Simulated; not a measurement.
# Pressure series in hypothetical fluorite HfGe2

Consider HfGe2 in the fluorite structure (space group Fm-3m, No. 225; a = 6.3567 Å; a hypothetical phase, not in the database extracts checked).

Cell and atoms are relaxed at each pressure.

The values are results of PBEsol, spin-orbit coupling left out, earlier PAW set, not measurements.

Notes on the quantities. enthalpy: H = E + PV relative to the base's energy.

```
case                  density       enthalpy  shortest interatomic distance
----------------  -----------  -------------  -----------------------------
base               8.37 g/cm³              –                       275.3 pm
pressure −2 GPa    8.17 g/cm³  -0.27 eV/atom                       277.5 pm
pressure −1 GPa    8.27 g/cm³  -0.13 eV/atom                       276.4 pm
pressure 1.8 GPa   8.54 g/cm³  +0.24 eV/atom                       273.4 pm
pressure 4.2 GPa   8.76 g/cm³  +0.55 eV/atom                       271.2 pm
pressure 9 GPa     9.14 g/cm³  +1.15 eV/atom                       267.3 pm
pressure 18 GPa    9.77 g/cm³  +2.21 eV/atom                       261.5 pm
pressure 30 GPa   10.46 g/cm³  +3.54 eV/atom                       255.6 pm
pressure 45 GPa   11.21 g/cm³  +5.09 eV/atom                       249.7 pm
pressure 60 GPa   11.87 g/cm³  +6.54 eV/atom                       245.0 pm
```

Load acts through the strain it causes; cell and atoms are relaxed under it. Stability against distortions was not tested. Competing high-pressure phases were not computed. All final runs are without spin polarisation.
